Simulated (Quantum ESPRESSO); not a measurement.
Quantum ESPRESSO 7.5, DFT, PBE, plane waves, PseudoDojo 0.5 standard norm-conserving PBE (local tails restored to the Coulomb form): bcc W, atoms displaced, 2 atoms. Basis and mesh were picked for this test and aren't claimed converged.

| Quantity | Value |
|---|---|
| cell | 3.17, 3.17, 3.17 Å; 90, 90, 90° |
| distance to the nearest atom | 2.69 to 2.69 Å |
| task | scf |
| k mesh | 8×8×8 |
| ecutwfc | 74 Ry |
| ecutrho | 296 Ry |
| occupations | smearing |
| smearing | mv |
| degauss | 0.02 Ry |
| conv_thr | 2e-09 Ry |
| tprnfor | true |
| tstress | false |
| k-point pools (-nk) | 96 |
| diagonalization | david (default) |
| mixing_mode | plain (default) |
| mixing_beta | 0.7 (default) |
| mixing_ndim | 8 (default) |
| k-points computed | 260 |
| bands | 18 |
| electrons | 28 |
| G-vectors of the density | 18349 |
| FFT grid | 36×36×36 |

Machine: one whole node, AMD EPYC (Zen 5), 96 cores on 1 socket, no SMT, 12 L3 cache groups.

Wall times, medians of two to five repeats, each run alone on the node (launch to exit). Unless noted, each process is bound to its own block of adjacent cores. The build: conda-forge: Open MPI 5.0, OpenMP, OpenBLAS 0.3.34 (pthreads), FFTW, ScaLAPACK, ELPA; another build can shift the numbers. Scratch files lie in a memory file system.

Started as
```bash
OMP_NUM_THREADS=1 mpirun -np 96 pw.x -nk 96 -in pw.in
```
(96 ranks, -nk 96) it takes 3.6 s and 10 SCF iterations.

Problem. How long does it take after this change: -nk 3?

Solution. About 7.9 s (2 runs within 5 %): 2.2× as long. The largest move is in FFTs of H·ψ (vloc_psi): 0.68 s to 3.4 s. SCF iterations go from 10 to 8. Change in the result: energy equal as printed, forces (largest component) 0.051 meV/Å.
